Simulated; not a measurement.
Data:

End structure of a constructed model of the (100) surface of silicon, top plane replaced by Sn dimers, 2x1 (bottom of the slab: monofluoride dimers):

```
CELL_PARAMETERS angstrom
      7.73575     0.00000     0.00000
      0.00000     3.86787     0.00000
      0.00000     0.00000    28.00000
ATOMIC_POSITIONS crystal
  Si 0.34105 0.00000 0.35412
  Si 0.65951 0.00000 0.35405
  Si 0.25000 0.50000 0.39637
  Si 0.75000 0.50000 0.39637
  Si 0.00000 0.50000 0.44521
  Si 0.50000 0.50000 0.44521
  Si 0.99819 0.00000 0.49395
  Si 0.50158 0.00000 0.49436
  Si 0.25006 0.00000 0.54175
  Si 0.74964 0.00000 0.54425
  Si 0.24573 0.50000 0.59027
  Si 0.76051 0.50000 0.59395
  Si 0.00820 0.50000 0.64326
  Si 0.50065 0.50000 0.63855
  Sn 0.00169 0.00000 0.71152
  Sn 0.36759 0.00000 0.68570
  F  0.27543 0.00000 0.29919
  F  0.72394 0.00000 0.29900
```

Set-up: 18 atoms, 11.7 Å thick at the start with caps and adatoms (thin: gaps and levels are the slab's own); mesh 4x7x1; 0.025 eV smearing; dipole correction on; 4 atoms held, the rest relaxed; start symmetry kept, larger cells not searched; no spin (no spin-polarised run to compare, though such a face may carry moments), no spin-orbit, no U. The slab shows no gap on its mesh. It is one candidate, not shown to be the stable structure of the face.

Problem. Predict the work function of the top face from PBE.

Solution. 4.12 eV
